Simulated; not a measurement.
Levels about the gap of amorphous alumina (Al28O42) (70 atoms in a cell of 751 Å³, 3.16 g/cm³; zone centre alone, so wide bands show as single levels with stretches between that a denser mesh fills), at the geometry that PBE relaxed, where it gives 1.3 GPa on a denser mesh. The participation number counts the atoms over which a state spreads; weights are charges in smoothed Voronoi cells. The levels come from a single point, so bond lengths are those of that geometry. Method of the levels: PBE, scalar-relativistic without spin-orbit coupling. Sampling: the zone centre alone; Fermi-Dirac width 0.02 eV; no spin polarisation. At PBE the levels at the filled edge of the gap are localised (band-tail or defect states), and the nearest spread-out levels lie 4.3 eV apart at the zone centre.

The cell was made by melting and quenching with the CHGNet potential and then relaxed with DFT. O atoms were pushed apart under 1.9 Å during the dynamics, to hinder bonds among them. The hot cell started wider than the set density and was brought back towards it in steps. It is the lowest in DFT energy of 8 quenches. It is a model cell: composition and starting density were chosen by hand, and all elements were melted together. No dispersion term was used. Its density started from a set value of 3.16 and ended at 3.16 g/cm³. Cooling (nominally 140 K/ps over its main leg) ran many orders faster than in experiment, which tends to leave more defects and strain. One small periodic cell is one sample of the glass; other quenches scatter about these values. The volume was held where the preparation left it and the shape relaxed, at a PBE pressure of 1.3 GPa. Stress components on the final sampling reach 1.3 GPa.

```json
[
 {"E - E(highest filled), eV": "-0.75", "filling": "filled", "participation number": "12.6", "largest on": "O, 3 neighbours", "weight O": "0.95", "weight Al": "0.05"},
 {"E - E(highest filled), eV": "-0.72", "filling": "filled", "participation number": "11.2", "largest on": "O, 3 neighbours", "weight O": "0.95", "weight Al": "0.05"},
 {"E - E(highest filled), eV": "-0.58", "filling": "filled", "participation number": "5.3", "largest on": "O, 2 neighbours", "weight O": "0.95", "weight Al": "0.05"},
 {"E - E(highest filled), eV": "-0.51", "filling": "filled", "participation number": "8.0", "largest on": "O, 3 neighbours", "weight O": "0.95", "weight Al": "0.05"},
 {"E - E(highest filled), eV": "-0.40", "filling": "filled", "participation number": "6.8", "largest on": "O, 3 neighbours", "weight O": "0.95", "weight Al": "0.05"},
 {"E - E(highest filled), eV": "-0.19", "filling": "filled", "participation number": "4.7", "largest on": "O, 2 neighbours", "weight O": "0.95", "weight Al": "0.05"},
 {"E - E(highest filled), eV": "0.00", "filling": "filled", "participation number": "2.7", "largest on": "O, 2 neighbours", "weight O": "0.95", "weight Al": "0.05"},
 {"E - E(highest filled), eV": "3.40", "filling": "empty", "participation number": "64.2", "largest on": "Al, 5 neighbours", "weight O": "0.59", "weight Al": "0.41"},
 {"E - E(highest filled), eV": "5.47", "filling": "empty", "participation number": "28.7", "largest on": "Al, 5 neighbours", "weight O": "0.60", "weight Al": "0.40"},
 {"E - E(highest filled), eV": "5.70", "filling": "empty", "participation number": "35.4", "largest on": "Al, 5 neighbours", "weight O": "0.59", "weight Al": "0.41"},
 {"E - E(highest filled), eV": "5.85", "filling": "empty", "participation number": "41.5", "largest on": "Al, 5 neighbours", "weight O": "0.60", "weight Al": "0.40"},
 {"E - E(highest filled), eV": "5.97", "filling": "empty", "participation number": "41.7", "largest on": "Al, 5 neighbours", "weight O": "0.59", "weight Al": "0.41"},
 {"E - E(highest filled), eV": "6.15", "filling": "empty", "participation number": "36.2", "largest on": "Al, 4 neighbours", "weight O": "0.60", "weight Al": "0.40"}
]
```

Most localised among these is the filled level at +0.00 eV, on a O atom, which has 2 neighbours (Al 1.68 Å, Al 1.77 Å).
